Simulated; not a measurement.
The parent structure is HgI₂ in the 2H-MoS2 type structure (space group P6_3/mmc, No. 194; a = 4.0712 Å, c = 13.5592 Å; a hypothetical phase, not in the database extracts checked; layered, stacked along the Cartesian z axis).

The change: F takes the place of I on all its sites, then cell and atoms are relaxed.

Levels (PAW, earlier PAW set): PBEsol-D3(BJ) (420 eV, scalar-relativistic without spin-orbit coupling); PBEsol+SOC (420 eV, with spin-orbit coupling).

The geometry is relaxed with PBEsol-D3(BJ).

| Property | Result |
|---|---|
| PBEsol-D3(BJ) lowest conduction level above the VBM at special points | Γ 0.47 eV; A 1.34 eV; M 4.60 eV; L 4.62 eV |
| PBEsol-D3(BJ) gap character | indirect, K → Γ |

With PBEsol+SOC at the same geometry, the lowest conduction level above the VBM at special points changes from Γ 0.47 eV; A 1.34 eV; M 4.60 eV; L 4.62 eV to Γ 0.35 eV; A 1.21 eV; M 4.48 eV; L 4.50 eV; the gap character stays indirect, K → Γ; the electron mass is 0.33 mₑ along c, 0.32 mₑ across (at Γ).

Single points use the geometry relaxed with PBEsol-D3(BJ). Differences between runs with and without spin-orbit coupling are approximate. With Hg present, leaving out spin-orbit coupling can change the band edges. Effective masses come from finite differences of ±0.01 Å⁻¹. Whether these cells are dynamically stable was not tested. As relaxed here, HgF2 is a hypothetical phase, not in the database extracts checked. The runs without spin-orbit coupling are not spin-polarised. HgF2 changed shape or symmetry markedly on relaxing and may have left the parent's structure type.
